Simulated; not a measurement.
CoO (P6₃mc, No. 186; start mp-19128; the metastable wurtzite form; the stable phase is rock salt), treated with PBEsol (PAW).

Numerical settings: plane-wave cutoff 500 eV, 18×18×8 k mesh (along the axes of the cell as run), Fermi–Dirac smearing 0.05 eV, antiferromagnetic start (opposite moments on the two Co sites), no Hubbard U, scalar-relativistic PAW data made under PBE.

Cell (relaxed at this level):

CoO has the hexagonal space group P6₃mc (No. 186), the wurtzite structure, Pearson symbol hP4. Lattice parameters: a = b = 3.049 Å, c = 5.257 Å, α = β = 90.00°, γ = 120.00°. Co on 2b is surrounded by 4 O at 1.870–1.917 Å (tetrahedral). O on 2b has 4 Co at 1.870–1.917 Å (tetrahedral). (Neighbours: up to the widest gap in distance over summed covalent radii, below 1.35, at either atom; cation-cation and far metal-metal contacts left out.)

Problem. Estimate the magnetic moment (largest site, within a sphere) that the calculation returns.

Solution. 
* **magnetic moment (largest site, within a sphere)**: 1.89 μB

Note: the run stayed antiferromagnetic and ended without a band gap, with a moment well below that of high-spin Co²⁺; the magnetic order was assumed, not searched for or taken from measurement; the relaxation could not lower the start's symmetry, so the cell can be a saddle point above a distorted one.

Moments are spin moments.

Computing time: about 9 core-minutes (a rough figure).

A start named mp-… is a Materials Project structure.
